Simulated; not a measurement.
Armchair WS2 ribbons, bare edges

Levels: PBE (plane waves to 420 eV, PAW); PBE with spin-orbit coupling. Unmarked values and geometries are of the first. Each body is periodic along its axis alone, with about 11 Å of vacuum beside it. Idealised models, cut from the flat sheet. Each keeps the symmetry and period of its start, and lower forms weren't sought. Values not marked SOC lack spin–orbit coupling.

| body | largest distance between atoms across the axis, corner to corner through the sheet's thickness (Å) | edge energy against the flat WS2 sheet (eV/Å) | PBE gap (eV) | PBE+SOC gap (eV) | stiffness (nN) |
|---|---|---|---|---|---|
| (1) N = 6 | 8.79 | +0.760 | 0.36 | 0.37 | 96 |
| (2) N = 7 | 10.28 | +0.762 | 0.37 | 0.36 | 120 |
| (3) N = 9 | 13.34 | +0.759 | 0.40 | 0.39 | – |
| (4) N = 10 | 14.90 | +0.758 | 0.41 | 0.40 | 180 |
| (5) N = 11 | 16.46 | +0.758 | 0.50 | 0.45 | – |
| (6) N = 15 | 22.74 | ___ | ___ | ___ | ___ |

**Question.** What belongs in the gaps?

**Answer.** 
- (6) N = 15, edge energy against the flat WS2 sheet (eV/Å): +0.757
- (6) N = 15, PBE gap (eV): 0.48
- (6) N = 15, PBE+SOC gap (eV): 0.44
- (6) N = 15, stiffness (nN): 290
